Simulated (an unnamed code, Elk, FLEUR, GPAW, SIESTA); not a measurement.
# One structure in several programs: CdCo3N (Pm-3m, 5 atoms in the cell)

Self-consistent single point.

```
CdCo3N
1.0
    3.85504     0.00000     0.00000
    0.00000     3.85504     0.00000
    0.00000     0.00000     3.85504
Cd Co N
1 3 1
Direct
  0.00000   0.00000   0.00000
  0.50000   0.50000   0.00000
  0.00000   0.50000   0.50000
  0.50000   0.00000   0.50000
  0.50000   0.50000   0.50000
```
Moments meant for the start (each program seeds them in its own way; μB, in the order of the atoms Cd Co Co Co N): 0.0 3.0 3.0 3.0 0.0.

Shared settings, as the unnamed code writes them: kpoints.mp_grid.grid = 5 5 5; scf.occupations.method = gaussian; scf.occupations.width = 0.01 Ry. Potentials and cutoffs stand in the table.

| code | model | size of the net moment (μB/atom) | cutoff |
|---|---|---|---|
| Elk | PBEsol, all-electron FP-LAPW, Elk's shipped species files, APW+lo basis with extra local orbitals | 0.64 | rgkmax 7.5 |
| FLEUR | PBEsol, all-electron FLAPW (FLEUR), scalar-relativistic valence | 0.65 | Kmax 4.7 1/bohr |
| unnamed code | PBEsol, PAW files made with PBE | 0.65 | default |
| GPAW | PBEsol, GPAW PAW datasets PBEsol (made by gpaw-setup) | 0.65 | 950 eV |
| SIESTA | GGA PBEsol, numerical atomic orbitals DZP, PseudoDojo PBEsol standard norm-conserving potentials (rewritten from UPF to PSML) | 0.65 | grid 400 Ry |

On the unnamed code's run: the magnetic order is the one reached from the typed start; others were not searched systematically.

The spread over the programs that give each value: size of the net moment within 0.01 μB/atom.

SIESTA uses small atom-centred bases, whose incompleteness enters pressures, forces and empty levels differently from a plane-wave cutoff. Elk and FLEUR treat all electrons, but the usual bases taken here (sphere radii, linearisation, local orbitals, empty states) were not tested for convergence, so the values are no reference for the others. 

On the base mesh (6 6 6) the same programs gave: the unnamed code pressure -10.85 GPa; SIESTA pressure -10.86 GPa.

The starting cell comes from a database of computed structures (which also holds hypothetical and non-ambient phases and stackings), without a prior relaxation at this level.

Left out of this page: ABINIT (failed or unconverged).

Keys are those of the unnamed code.
